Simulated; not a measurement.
This input is the reference run, WSe$_{2}$ in the 2H-MoS2 type structure (space group P6_3/mmc, No. 194; layered, stacked along the Cartesian z axis), computed with PBE-D3(BJ), scalar-relativistic without spin-orbit coupling, earlier PAW set:

Input:
```yaml
crystal:
  lattice:
    - [3.2789864254, 0, 0]
    - [-1.6394932127, 2.8396855431, 0]
    - [0, 0, 12.7858214359]
  atoms:
    - { symbol: W, position: [0.3333333333, 0.6666666667, 0.25] }
    - { symbol: W, position: [0.6666666667, 0.3333333333, 0.75] }
    - { symbol: Se, position: [0.3333333333, 0.6666666667, 0.6182701395] }
    - { symbol: Se, position: [0.6666666667, 0.3333333333, 0.1182701395] }
    - { symbol: Se, position: [0.6666666667, 0.3333333333, 0.3817298605] }
    - { symbol: Se, position: [0.3333333333, 0.6666666667, 0.8817298605] }
basis: { ecutwfc: 420, ecutrho_ratio: 4, xc_grid: 2, fft_grid_basis: typed }
kpoints: { mp_grid: { grid: [12, 12, 3] } }
hamiltonian:
  xc: pbe
  dispersion: d3bj
  pseudopotentials: { paw: { folder: ./paw }, kind: paw }
scf: { occupations: { method: fermi_dirac, width: 0.05 }, convergence: { dr2_threshold: 0.0000000006 } }
output: { forces: true, stress: true }
```

Question: Write the input for this change: the cell is compressed by 4.99 % along y with no lateral relaxation; the atoms relax in the strained cell.

Answer: 
Input:
```yaml
crystal:
  lattice:
    - [3.2789864254, 0, 0]
    - [-1.6394932127, 2.6979852345, 0]
    - [0, 0, 12.7858214359]
  atoms:
    - { symbol: W, position: [0.3333333333, 0.6666666667, 0.25] }
    - { symbol: W, position: [0.6666666667, 0.3333333333, 0.75] }
    - { symbol: Se, position: [0.3333333333, 0.6666666667, 0.6182701395] }
    - { symbol: Se, position: [0.6666666667, 0.3333333333, 0.1182701395] }
    - { symbol: Se, position: [0.6666666667, 0.3333333333, 0.3817298605] }
    - { symbol: Se, position: [0.3333333333, 0.6666666667, 0.8817298605] }
basis: { ecutwfc: 420, ecutrho_ratio: 4, xc_grid: 2, fft_grid_basis: typed }
kpoints: { mp_grid: { grid: [12, 12, 3] } }
hamiltonian:
  xc: pbe
  dispersion: d3bj
  pseudopotentials: { paw: { folder: ./paw }, kind: paw }
scf: { occupations: { method: fermi_dirac, width: 0.05 }, convergence: { dr2_threshold: 0.0000000006 } }
relax: { f_tol: 0.005, max_steps: 50 }
output: { forces: true, stress: true }
checkpoint: { write: state.ck, write_every: 1000 }
```
This is the input that was run.

Whether these cells are dynamically stable was not tested.
